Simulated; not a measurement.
Base system: SrTe in the rock salt structure (space group Fm-3m, No. 225; a = 6.607 Å). Axes: x, y, z lie along the cube axes.

It is then changed as follows: biaxial strain −3.23 %, plane normal [111], relaxed out of plane (Cartesian); in-plane vectors clamped, the third vector and the atoms free.

Levels (PAW): PBEsol (420 eV, without spin-orbit coupling); HSE06+SOC (420 eV, with spin-orbit coupling).

The geometry is relaxed with PBEsol.

```
Property                                    Result
----------------------------  --------------------
PBEsol band gap                            1.34 eV
PBEsol valence-band top at Γ  0.00, 0.00, -0.33 eV
```

Task: Predict the band gap and valence-band top at Γ from HSE06+SOC.

Result: The band gap rises by 0.47 eV, from 1.34 eV to 1.81 eV; the valence-band top at Γ (three highest Kramers pairs, from the VBM) goes from 0.00, 0.00, -0.33 eV to 0.00, -0.21, -1.12 eV.

Single points use the geometry relaxed with PBEsol. HSE06 gaps are upper bounds (no full band path). Differences between runs with and without spin-orbit coupling are approximate. With Te present, leaving out spin-orbit coupling can change the band edges. No phonon test of stability was made.
